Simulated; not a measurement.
Take BeSe in the zinc blende structure (space group F-43m, No. 216; a = 5.0816 Å) as the base.

Structures relaxed with the program, LDA, PAW, cutoff 420 eV, no SOC.

Base:

Simulated powder pattern, Cu Kα1, λ = 1.54056 Å (kinematic, ideal powder, no thermal factors, no anomalous dispersion; the 14 strongest lines at most, above 2 %, up to 2θ = 90°):

```tsv
2θ (°)	I/Imax (%)	hkl
30.44	100	(111)
35.30	42	(200)
50.77	40	(220)
60.36	41	(311)
63.35	10	(222)
74.65	6.3	(400)
82.71	17	(331)
85.36	13	(420)
```

Modification: every lattice vector is stretched by 2.50 %, atoms relaxed at fixed cell.

### Question
How do the reflections move or split?

### Answer

Simulated powder pattern, Cu Kα1, λ = 1.54056 Å (kinematic, ideal powder, no thermal factors, no anomalous dispersion; the 14 strongest lines at most, above 2 %, up to 2θ = 90°):

```csv
2θ (°),I/Imax (%),hkl
29.68,100,(111)
34.41,42,(200)
49.45,40,(220)
58.74,42,(311)
61.63,10,(222)
72.53,6.4,(400)
80.27,17,(331)
82.81,13,(420)
```

The indices refer to the base's conventional cell; one index is shown for lines that coincide.

The cells carry an imposed strain or load. No phonon test of stability was made.
